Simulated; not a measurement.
## Effect of biaxial strain +1.25 %, plane normal [111], relaxed out of plane on GaSb

Base system: GaSb in the zinc blende structure (space group F-43m, No. 216; a = 6.132 Å). Axes: x, y, z lie along the cube axes.

One thing is altered: tensile biaxial strain of 1.25 % in the plane normal to [111], as in epitaxy on a mismatched substrate; the out-of-plane cell vector and the atoms relax.

Computed with DFT with r2SCAN, PAW potentials and a 500 eV plane-wave cutoff, spin-orbit coupling left out. Γ-centred 13×13×13 mesh, Fermi–Dirac width 0.05 eV.

The volume per atom grows by 0.57 Å³, from 28.83 Å³ to 29.40 Å³ and the space group becomes R3m (No. 160) (base: F-43m (No. 216)). The shortest interatomic distance grows by 0.003 Å, from 2.655 Å to 2.658 Å and the energy rises by 3.4 meV/atom. The pressure (mean of the normal stresses, compression positive) shrinks by 0.99 GPa (0.01 GPa → -0.98 GPa) and the band gap drops by 0.21 eV (0.41 eV → 0.20 eV) (both taken at Γ; in the strained cell the top valence band still rises slightly away from Γ within the plane, so the true gap is a little smaller). The out-of-plane strain amounts to -0.53 % and the ratio −ε⊥/ε∥ comes out as 0.42. The mean in-plane stress (compression positive) comes out as -1.5 GPa.

Final structure (turned so that z lies along the plane normal):

```xyz
2
Lattice="4.3904 0.0000 0.0000 2.1952 3.8022 0.0000 2.1952 -1.2674 3.5219" Properties=species:S:1:pos:R:3 pbc="T T T"
Ga     0.0000     0.0000    -0.0084
Sb     4.3904     0.0000     2.6498
```

Cost of the whole job for the changed cell (relaxation, final SCF and bands): roughly 5 core-minutes.

Spin-orbit coupling, missing from the scalar runs, can matter with Sb. Whether these cells are dynamically stable was not tested. The zero or small gap of GaSb under biaxial strain +1.25 %, plane normal [111], relaxed out of plane can change with the level of theory.
